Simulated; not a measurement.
Functionals compared on Cl on the 1x1 (0001) surface of hexagonal WC (cut with top plane W), one in a 2x2 cell, started at the site 'over C at depth 1.4 Å', in the program (plane waves, PAW). The structure was relaxed with PBE; the other rows are single points on it, each with its references at the same level. Cutoff 420 eV (500 eV for r2SCAN).

Host crystal: hexagonal WC, a metal or without a clear band gap (PBE).

Slab: 29 atoms, 8.4 Å thick at the start under the adsorbate (thin: gaps and levels are the slab's own); k 6x6x1, smearing 0.1 eV, dipole-corrected; 12 atoms held, the rest relaxed; symmetry of the start imposed; no spin, no spin-orbit, no U, no dispersion correction. At the end it is bonded to 3 W. In PBE it is, or lies within 0.03 eV of, the lowest of the starts that converged. These notes are the PBE run's. Adsorption energies are against ½ Cl2(g). A negative adsorption energy means that the adsorbate is more stable on the surface than in its reference.

```tsv
functional	adsorption energy (eV)	work function of the top face (eV)	change of the work function (eV)	rough cost of the single point
PBE	-2.83	4.02	-0.88	–
RPBE	-2.53	3.90	-0.87	roughly 2.6 core-minutes
r2SCAN	(withheld)	(withheld)	(withheld)	about 5 core-minutes (a rough figure)
```

Q: Complete the blanks.

A: 
- r2SCAN, adsorption energy (eV): -3.20
- r2SCAN, work function of the top face (eV): 4.08
- r2SCAN, change of the work function (eV): -0.99

The program is a code for electronic structure.
